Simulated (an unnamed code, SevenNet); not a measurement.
**How the bulk modulus of antifluorite Rb2S moves with the method**

No measured value is used here.

```json
[
 {"level (code)": "SevenNet-0", "value (GPa)": "15.3", "cell (Å³/atom)": "40.13"},
 {"level (code)": "SevenNet-l3i5", "value (GPa)": "14.9", "cell (Å³/atom)": "40.52"},
 {"level (code)": "LDA (unnamed code)", "value (GPa)": "(withheld)", "cell (Å³/atom)": "35.48"},
 {"level (code)": "PBE (unnamed code)", "value (GPa)": "15.7", "cell (Å³/atom)": "40.05"},
 {"level (code)": "PBEsol (unnamed code)", "value (GPa)": "17.6", "cell (Å³/atom)": "37.65"},
 {"level (code)": "r²SCAN (unnamed code)", "value (GPa)": "17.5", "cell (Å³/atom)": "39.09"},
 {"level (code)": "B3LYP (VWN-RPA form) (unnamed code)", "value (GPa)": "15.6", "cell (Å³/atom)": "41.02"},
 {"level (code)": "HSE06 (unnamed code)", "value (GPa)": "16.9", "cell (Å³/atom)": "39.28"},
 {"level (code)": "PBE0 (unnamed code)", "value (GPa)": "17.0", "cell (Å³/atom)": "39.20"}
]
```

Problem. Fill in the missing entries.

Solution. 
- LDA (unnamed code), value (GPa): 20.8

Each level is taken at its own relaxed cell. Cutoffs and k meshes differ between the levels. The unnamed code's density-functional and Hartree–Fock values are scalar-relativistic unless marked +SOC, with PAW data made under PBE.

Machine-learned potentials (SevenNet-0, SevenNet-l3i5) are trained on DFT data: a solid inside that data is no test of them.
